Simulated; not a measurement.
## Response to strain in SrTiO3

The reference is SrTiO3 in the cubic perovskite structure (space group Pm-3m, No. 221).

```xyz
5
Lattice="3.9364 0.0000 0.0000 0.0000 3.9364 0.0000 0.0000 0.0000 3.9364" Properties=species:S:1:pos:R:3 pbc="T T T"
Sr     0.0000     0.0000     0.0000
Ti     1.9682     1.9682     1.9682
O      1.9682     0.0000     1.9682
O      0.0000     1.9682     1.9682
O      1.9682     1.9682     0.0000
```

Cartesian axes are those of the cell as printed.

Strains are applied to the cell and any free atomic positions relax.

Method: PBE (plane waves to 420 eV, PAW, no SOC).

Notes on the quantities. energy relative to the base: free energy F.

```csv
uniaxial strain ε_zz (%),energy relative to the base (meV/atom)
-3,12.0
-2.4,?
-1.8,4.1
-0.6,0.4
0,0.0
```

Question: Fit ΔE = Aε² + Bε³ (ε in %) to the rows shown and predict the withheld row.

Answer: Least squares on the printed values gives A = 1.16 and B = -0.058 meV/atom (largest residual 0.0 meV/atom); this predicts 7.5 meV/atom, and the run gives 7.5 meV/atom, in agreement.

Whether these cells are dynamically stable was not tested. All final runs are without spin polarisation. Many cubic perovskites are stable only at high temperature; tilts and polar distortions were not tested.

The program is a code for electronic structure.
